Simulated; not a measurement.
(SrTiO3)1/(SrZrO3)7 cubic perovskite (001) superlattice on KTaO3 (SrZrO3 held in this type, which need not be the stable form; untilted and non-polar, as the cell's symmetry holds it, where a distortion can lie lower), space group P4/mmm.

```
CELL_PARAMETERS angstrom
      4.02460     0.00000     0.00000
      0.00000     4.02460     0.00000
      0.00000     0.00000    33.64145
ATOMIC_POSITIONS crystal
  Sr 0.00000 0.00000 0.00058
  O  0.50000 0.50000 0.99982
  Ti 0.50000 0.50000 0.05743
  O  0.50000 0.00000 0.05743
  O  0.00000 0.50000 0.05743
  Sr 0.00000 0.00000 0.11428
  O  0.50000 0.50000 0.11504
  Zr 0.50000 0.50000 0.17866
  O  0.50000 0.00000 0.17859
  O  0.00000 0.50000 0.17859
  Sr 0.00000 0.00000 0.24132
  O  0.50000 0.50000 0.24155
  Zr 0.50000 0.50000 0.30477
  O  0.50000 0.00000 0.30473
  O  0.00000 0.50000 0.30473
  Sr 0.00000 0.00000 0.36786
  O  0.50000 0.50000 0.36790
  Zr 0.50000 0.50000 0.43108
  O  0.50000 0.00000 0.43108
  O  0.00000 0.50000 0.43108
  Sr 0.00000 0.00000 0.49425
  O  0.50000 0.50000 0.49426
  Zr 0.50000 0.50000 0.55743
  O  0.50000 0.00000 0.55743
  O  0.00000 0.50000 0.55743
  Sr 0.00000 0.00000 0.62061
  O  0.50000 0.50000 0.62061
  Zr 0.50000 0.50000 0.68378
  O  0.50000 0.00000 0.68379
  O  0.00000 0.50000 0.68379
  Sr 0.00000 0.00000 0.74700
  O  0.50000 0.50000 0.74696
  Zr 0.50000 0.50000 0.81010
  O  0.50000 0.00000 0.81014
  O  0.00000 0.50000 0.81014
  Sr 0.00000 0.00000 0.87354
  O  0.50000 0.50000 0.87331
  Zr 0.50000 0.50000 0.93620
  O  0.50000 0.00000 0.93627
  O  0.00000 0.50000 0.93627
```

All values below come from PBE (plane waves to 420 eV, PAW). No spin–orbit coupling; the runs are not spin-polarised; PBE gaps are too small against experiment. Its k-point mesh 6×6×1, Fermi–Dirac width 0.01 eV.

Problem. List the levels next to the gap at Γ of this cell's own (folded) zone, from the top of the valence band (the table ends after a fixed count of bands, which can cut a degenerate set).

Solution. 
```
band  E − E_v (eV)
----  ------------
v4          -0.281
v3          -0.281
v2          -0.251
v1          -0.251
c1           1.879
c2           2.639
c3           2.639
c4           3.397
```
